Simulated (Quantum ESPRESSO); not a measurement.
# Input and output of a self-consistent single point for AlNi3 (Pm-3m, 4 atoms in the cell) (Quantum ESPRESSO)

Computed with PBE, PSlibrary PAW (PBE) pseudopotentials (plane waves; Quantum ESPRESSO).

The input file:

```fortran
&CONTROL
   calculation = 'scf',
   prefix = 'pwscf',
   outdir = './work',
   pseudo_dir = './',
   verbosity = 'high',
   tprnfor = .true.,
   tstress = .true.,
/
&SYSTEM
   ibrav = 1,
   celldm(1) = 6.668252010,
   nat = 4,
   ntyp = 2,
   ecutwfc = 50,
   ecutrho = 300,
   occupations = 'smearing',
   smearing = 'gaussian',
   degauss = 0.0073499,
   nspin = 2,
   starting_magnetization(2) = 0.200,
/
&ELECTRONS
   conv_thr = 1.0d-9,
   mixing_beta = 0.2,
/
ATOMIC_SPECIES
Al    26.9815  Al.pbe-n-kjpaw_psl.1.0.0.UPF
Ni    58.6934  Ni.pbe-n-kjpaw_psl.1.0.0.UPF
ATOMIC_POSITIONS {crystal}
Al    0.000000000    0.000000000    0.000000000
Ni    0.000000000    0.500000000    0.500000000
Ni    0.500000000    0.000000000    0.500000000
Ni    0.500000000    0.500000000    0.000000000
K_POINTS {automatic}
8 8 8  0 0 0
```

Output, abridged:

```
     file Al.pbe-n-kjpaw_psl.1.0.0.UPF: wavefunction(s)  3S 3P renormalized
     file Ni.pbe-n-kjpaw_psl.1.0.0.UPF: wavefunction(s)  4S 3D renormalized
     G-vector sticks info
     --------------------
     sticks:   dense  smooth     PW     G-vecs:    dense   smooth      PW
     Sum        1057     709    221                25821    14147    2517

     bravais-lattice index     =            1
     lattice parameter (alat)  =       6.6683  a.u.
     unit-cell volume          =     296.5077 (a.u.)^3
     number of atoms/cell      =            4
     number of atomic types    =            2
     number of electrons       =        33.00
     number of Kohn-Sham states=           21
     kinetic-energy cutoff     =      50.0000  Ry
     charge density cutoff     =     300.0000  Ry
     scf convergence threshold =      1.0E-09
     mixing beta               =       0.2000
     number of iterations used =            8  plain     mixing
     Exchange-correlation= SLA  PW   PBX  PBC
                           (   1   4   3   4   0   0   0)

     crystal axes: (cart. coord. in units of alat)
               a(1) = (   1.000000   0.000000   0.000000 )
               a(2) = (   0.000000   1.000000   0.000000 )
               a(3) = (   0.000000   0.000000   1.000000 )

     reciprocal axes: (cart. coord. in units 2 pi/alat)
               b(1) = (  1.000000  0.000000  0.000000 )
               b(2) = (  0.000000  1.000000  0.000000 )
               b(3) = (  0.000000  0.000000  1.000000 )

     ./Al.pbe-n-kjpaw_psl.1.0.0.UPF
     Pseudo is Projector augmented-wave + core cor, Zval =  3.0
     Shape of augmentation charge: PSQ
     Using radial grid of 1135 points,  6 beta functions with:
     Q(r) pseudized with 0 coefficients

     ./Ni.pbe-n-kjpaw_psl.1.0.0.UPF
     Pseudo is Projector augmented-wave + core cor, Zval = 10.0
     Shape of augmentation charge: PSQ
   [... lines left out ...]
         2        Ni     tau(   2) = (   0.0000000   0.5000000   0.5000000  )
         3        Ni     tau(   3) = (   0.5000000   0.0000000   0.5000000  )
         4        Ni     tau(   4) = (   0.5000000   0.5000000   0.0000000  )

   Crystallographic axes

     site n.     atom                  positions (cryst. coord.)
         1        Al     tau(   1) = (  0.0000000  0.0000000  0.0000000  )
         2        Ni     tau(   2) = (  0.0000000  0.5000000  0.5000000  )
         3        Ni     tau(   3) = (  0.5000000  0.0000000  0.5000000  )
         4        Ni     tau(   4) = (  0.5000000  0.5000000  0.0000000  )

     number of k points=    35  Gaussian smearing, width (Ry)=  0.0073
                       cart. coord. in units 2pi/alat
        k(    1) = (   0.0000000   0.0000000   0.0000000), wk =   0.0019531
        k(    2) = (   0.0000000   0.0000000   0.1250000), wk =   0.0117188
        k(    3) = (   0.0000000   0.0000000   0.2500000), wk =   0.0117188
   [... 32 lines left out ...]

     Dense  grid:    25821 G-vectors     FFT dimensions: (  40,  40,  40)

     Smooth grid:    14147 G-vectors     FFT dimensions: (  32,  32,  32)

     Initial potential from superposition of free atoms

     starting charge      32.9970, renormalised to      33.0000
     Self-consistent Calculation

     iteration #  1     ecut=    50.00 Ry     beta= 0.20
     Davidson diagonalization with overlap

---- Real-time Memory Report at c_bands before calling an iterative solver
           133 MiB given to the printing process from OS
            72 MiB allocation reported by mallinfo(arena+hblkhd)
------------------
     ethr =  1.00E-02,  avg # of iterations =  3.1

     Threshold (ethr) on eigenvalues was too large:
     Diagonalizing with lowered threshold

     Davidson diagonalization with overlap

---- Real-time Memory Report at c_bands before calling an iterative solver
           180 MiB given to the printing process from OS
            79 MiB allocation reported by mallinfo(arena+hblkhd)
------------------
     ethr =  8.46E-04,  avg # of iterations =  2.1

     total energy              =    -596.65431974 Ry
     estimated scf accuracy    <       0.24899207 Ry

     total magnetization       =     1.53 Bohr mag/cell
     absolute magnetization    =     1.68 Bohr mag/cell

   [... lines left out ...]
           189 MiB given to the printing process from OS
            87 MiB allocation reported by mallinfo(arena+hblkhd)
------------------
     ethr =  4.53E-11,  avg # of iterations =  3.8

     total energy              =    -596.74244545 Ry
     estimated scf accuracy    <          1.6E-09 Ry

     total magnetization       =     0.75 Bohr mag/cell
     absolute magnetization    =     0.93 Bohr mag/cell

     iteration # 16     ecut=    50.00 Ry     beta= 0.20
     Davidson diagonalization with overlap

---- Real-time Memory Report at c_bands before calling an iterative solver
           189 MiB given to the printing process from OS
            87 MiB allocation reported by mallinfo(arena+hblkhd)
------------------
     ethr =  4.74E-12,  avg # of iterations =  3.0

     Magnetic moment per site  (integrated on atomic sphere of radius R)
     atom   1 (R=0.292)  charge=  1.2959  magn= -0.0169
     atom   2 (R=0.292)  charge=  8.8060  magn=  0.2765
     atom   3 (R=0.292)  charge=  8.8060  magn=  0.2765
     atom   4 (R=0.292)  charge=  8.8060  magn=  0.2765
     End of self-consistent calculation

 ------ SPIN UP ------------

          k = 0.0000 0.0000 0.0000 (  1791 PWs)   bands (ev):

     2.7871   8.5073   9.2043   9.2043   9.5715   9.5715   9.5715  11.5923
    11.5923  11.5923  12.4478  12.4478  12.7611  12.9467  12.9467  12.9467
    13.8178  13.8178  13.8178  19.6753  19.6753

     occupation numbers
     1.0000   1.0000   1.0000   1.0000   1.0000   1.0000   1.0000   1.0000
     1.0000   1.0000   1.0000   1.0000   0.9999   0.8558   0.8558   0.8558
     0.0000   0.0000   0.0000   0.0000   0.0000

          k = 0.0000 0.0000 0.1250 (  1787 PWs)   bands (ev):

     2.9811   8.5588   9.0877   9.3280   9.6045   9.6045   9.6174  11.4813
    11.4813  11.5425  12.3253  12.4499  12.5524  12.5524  12.6889  12.9467
    13.1245  14.4645  14.4645  19.6578  20.1101

     occupation numbers
     1.0000   1.0000   1.0000   1.0000   1.0000   1.0000   1.0000   1.0000
     1.0000   1.0000   1.0000   1.0000   1.0000   1.0000   1.0000   0.8558
     0.0732   0.0000   0.0000   0.0000   0.0000

   [... 33 blocks of this kind left out ...]

 ------ SPIN DOWN ----------

          k = 0.0000 0.0000 0.0000 (  1791 PWs)   bands (ev):

     2.7561   8.5891   9.3644   9.3644   9.8701   9.8701   9.8701  11.8254
    11.8254  11.8254  12.6290  12.6290  13.0592  13.4061  13.4061  13.4061
    13.7809  13.7809  13.7809  19.7749  19.7749

     occupation numbers
     1.0000   1.0000   1.0000   1.0000   1.0000   1.0000   1.0000   1.0000
     1.0000   1.0000   1.0000   1.0000   0.2986   0.0000   0.0000   0.0000
     0.0000   0.0000   0.0000   0.0000   0.0000

          k = 0.0000 0.0000 0.1250 (  1787 PWs)   bands (ev):

     2.9500   8.6375   9.2282   9.4913   9.8942   9.8942   9.9208  11.7088
    11.7088  11.7704  12.5009  12.6304  12.9071  12.9071  12.9846  13.1427
    13.4061  14.5419  14.5419  19.7530  20.1833

     occupation numbers
     1.0000   1.0000   1.0000   1.0000   1.0000   1.0000   1.0000   1.0000
     1.0000   1.0000   1.0000   1.0000   0.9477   0.9477   0.7007   0.0436
     0.0000   0.0000   0.0000   0.0000   0.0000

   [... 33 blocks of this kind left out ...]

   [... lines left out ...]
     the Fermi energy is    13.0218 ev
!    total energy              =    -596.74244545 Ry
   [... lines left out ...]

     The total energy is F=E-TS. E is the sum of the following terms:
     one-electron contribution =     -52.73871607 Ry
     hartree contribution      =      73.57364907 Ry
     xc contribution           =    -128.07527631 Ry
     ewald contribution        =    -199.61628831 Ry
     one-center paw contrib.   =    -289.88457559 Ry
      -> PAW hartree energy AE =     253.11283796 Ry
      -> PAW hartree energy PS =    -252.10010613 Ry
      -> PAW xc energy AE      =    -419.24804416 Ry
      -> PAW xc energy PS      =     128.35073674 Ry
      -> total E_H with PAW    =      74.58638090 Ry
      -> total E_XC with PAW   =    -418.97258374 Ry

     total magnetization       =     0.75 Bohr mag/cell
     absolute magnetization    =     0.93 Bohr mag/cell

     convergence has been achieved in  16 iterations

     Forces acting on atoms (cartesian axes, Ry/au):

     atom    1 type  1   force =     0.00000000    0.00000000    0.00000000
   [... zero for the other atoms too ...]

     Total force =     0.000000     Total SCF correction =     0.000000

          total   stress  (Ry/bohr**3)                   (kbar)     P=       58.38
   0.00039686   0.00000000   0.00000000           58.38        0.00        0.00
   0.00000000   0.00039686   0.00000000            0.00       58.38        0.00
   0.00000000   0.00000000   0.00039686            0.00        0.00       58.38

   JOB DONE.
```

The run converged in 16 iterations.

The starting cell comes from a database of computed structures (which also holds hypothetical and non-ambient phases and stackings), without a prior relaxation at this level. Its lattice was rescaled by a random factor within 2.5 % of one. The moments shrank to a small part of their start, to about 0.28 μB on each Ni, as expected for a weak itinerant ferromagnet. No other magnetic start was tried. With a pressure of about 6 GPa the cell is away from its equilibrium volume at this level.

Cost on one core of a shared machine: roughly 80 s.
